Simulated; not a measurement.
Take CdF₂ in the fluorite structure (space group Fm-3m, No. 225; a = 5.481 Å) as the base. Axes: x, y, z lie along the cube axes.

The values are results of an electronic-structure code, PBE, PAW, cutoff 420 eV, spin-orbit coupling left out, not measurements.

Base values:

| Item | Result |
|---|---|
| Smallest direct gap | 3.47 eV |
| Shortest interatomic distance | 4.485 bohr |
| Band gap | 2.92 eV |

One thing is altered: uniaxial strain ε_zz = +0.50 %, all other strain components held at zero; the atoms relax in the strained cell.

**Question.** Estimate the effect on the smallest direct gap, stress, shortest interatomic distance and band gap.

**Answer.** The smallest direct gap decreases by 0.02 eV to 3.45 eV; the stress (xx, yy, zz, yz, xz, xy; compression positive) amounts to (-0.29, -0.29, -0.81, 0.00, 0.00, 0.00) GPa; the shortest interatomic distance rises by 0.0075 bohr to 4.493 bohr; the band gap drops by 0.023 eV to 2.89 eV.

Stability against distortions was not tested.
